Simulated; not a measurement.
Start of a relaxation of (MgS)6/(ZnSe)6 zinc blende (001) superlattice on Ge -2.0% (MgS held in this type, which need not be the stable form):

```xyz
24
Lattice="3.9961 0.0000 0.0000 0.0000 3.9961 0.0000 0.0000 0.0000 34.5796" Properties=species:S:1:pos:R:3 pbc="T T T"
Mg     0.0000     0.0000     0.0000
S      1.9981     0.0000     1.4323
Mg     1.9981     1.9981     2.8647
S      0.0000     1.9981     4.2970
Mg     0.0000     0.0000     5.7293
S      1.9981     0.0000     7.1617
Mg     1.9981     1.9981     8.5940
S      0.0000     1.9981    10.0263
Mg     0.0000     0.0000    11.4587
S      1.9981     0.0000    12.8910
Mg     1.9981     1.9981    14.3233
S      0.0000     1.9981    15.7556
Zn     0.0000     0.0000    17.1965
Se     1.9981     0.0000    18.6458
Zn     1.9981     1.9981    20.0951
Se     0.0000     1.9981    21.5444
Zn     0.0000     0.0000    22.9937
Se     1.9981     0.0000    24.4430
Zn     1.9981     1.9981    25.8923
Se     0.0000     1.9981    27.3416
Zn     0.0000     0.0000    28.7909
Se     1.9981     0.0000    30.2402
Zn     1.9981     1.9981    31.6895
Se     0.0000     1.9981    33.1388
```

Calculation: PBE (plane waves to 420 eV, PAW). No spin–orbit coupling. Its k-point mesh 6×6×1, Fermi–Dirac width 0.01 eV.

Held fixed: cell quantities a, b, angles; free forces relaxed under 0.02 eV/Å.

Question: What does it relax into, and how much energy is released?

Answer: The energy falls by 0.110 eV, and the end has space group Pmm2, which the start had and the run cannot lower.

```xyz
24
Lattice="3.9961 0.0000 0.0000 0.0000 3.9961 0.0000 0.0000 0.0000 34.7556" Properties=species:S:1:pos:R:3 pbc="T T T"
Mg     0.0000     0.0000     0.0692
S      1.9980     0.0000     1.5138
Mg     1.9980     1.9980     2.9570
S      0.0000     1.9980     4.3954
Mg     0.0000     0.0000     5.8366
S      1.9980     0.0000     7.2752
Mg     1.9980     1.9980     8.7165
S      0.0000     1.9980    10.1550
Mg     0.0000     0.0000    11.5963
S      1.9980     0.0000    13.0348
Mg     1.9980     1.9980    14.4747
S      0.0000     1.9980    15.9096
Zn     0.0000     0.0000    17.2172
Se     1.9980     0.0000    18.6716
Zn     1.9980     1.9980    20.1247
Se     0.0000     1.9980    21.5794
Zn     0.0000     0.0000    23.0359
Se     1.9980     0.0000    24.4905
Zn     1.9980     1.9980    25.9470
Se     0.0000     1.9980    27.4016
Zn     0.0000     0.0000    28.8582
Se     1.9980     0.0000    30.3122
Zn     1.9980     1.9980    31.7691
Se     0.0000     1.9980    33.2225
```
